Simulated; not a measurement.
Subject: the formation energy of CdSiP2 (chalcopyrite, I-42d) from the elements. Reaction: 2 P (black phosphorus) + Si (diamond) + Cd (hcp) → CdSiP2 (chalcopyrite). Negative: the products are lower in energy. The value is per atom of the solid.

CdSiP2 (chalcopyrite, I-42d), 8 atoms in the cell; this is a structure built by hand that this text hasn't matched to a measured one, k-point mesh 8×8×8 on the run's own vectors.
```yaml
crystal:
  lattice:
    - [5.65911, 0.00000, 0.00000]
    - [0.00000, 5.65911, 0.00000]
    - [-2.82956, -2.82956, 5.21945]
  atoms:
    - { symbol: Cd, position: [0.25000, 0.75000, 0.50000] }
    - { symbol: Cd, position: [0.00000, 0.00000, 0.00000] }
    - { symbol: Si, position: [0.75000, 0.25000, 0.50000] }
    - { symbol: Si, position: [0.50000, 0.50000, 0.00000] }
    - { symbol: P, position: [0.41969, 0.37500, 0.25000] }
    - { symbol: P, position: [0.83031, 0.87500, 0.25000] }
    - { symbol: P, position: [0.12500, 0.58031, 0.75000] }
    - { symbol: P, position: [0.62500, 0.16969, 0.75000] }
```

P (black phosphorus, Cmce), 4 atoms in the cell, k-point mesh 10×8×10 on the run's own vectors. Conventional cell: a = 3.323 Å, b = 10.194 Å, c = 4.161 Å, α = 90.00°, β = 90.00°, γ = 90.00°.

Si (diamond, Fd-3m), 2 atoms in the cell, k-point mesh 10×10×10 on the run's own vectors. Conventional cell: a = 5.421 Å, b = 5.421 Å, c = 5.421 Å, α = 90.00°, β = 90.00°, γ = 90.00°.

Cd (hcp, P6₃/mmc), 2 atoms in the cell, k-point mesh 24×24×10 on the run's own vectors. Conventional cell: a = b = 2.984 Å, c = 5.537 Å, α = β = 90.00°, γ = 120.00°.

Computed with an electronic-structure code (plane waves, PAW), the program's default PAW set, cutoff 420 eV. The structures are at rest with PBE+D3(BJ); other levels are single points on them. HSE06 runs on coarser k-point meshes, mended by the PBE difference between the two meshes. Some cells are metallic or hold partly filled levels, where a hybrid on a coarse mesh is less sure. Neutral cells; Fermi-Dirac smearing of at most 0.10 eV in the solids, energies taken to zero width. The lattices are those relaxed with PBE+D3(BJ), so at other levels the solids can be strained, which adds to the spread. A dispersion term (D3(BJ), or D4 for r2SCAN) was computed beside these levels and is taken off wherever the name lacks it. Static lattices, no vibrational contributions. Cells are local rest points, mostly with their start's symmetry.

Problem. Predict the value from PBE.

Solution. -0.24 eV/atom, for 2 P (black phosphorus) + Si (diamond) + Cd (hcp) → CdSiP2 (chalcopyrite).

Problem. List the value at the remaining levels and say how far they part.

Solution. 
| Functional | value (eV/atom) | less PBE |
|---|---|---|
| HSE06 | -0.29 | -0.05 |

The levels span 0.05 eV/atom, from HSE06 (-0.29) to PBE (-0.24).

The program is a quantum-chemistry and plane-wave code.
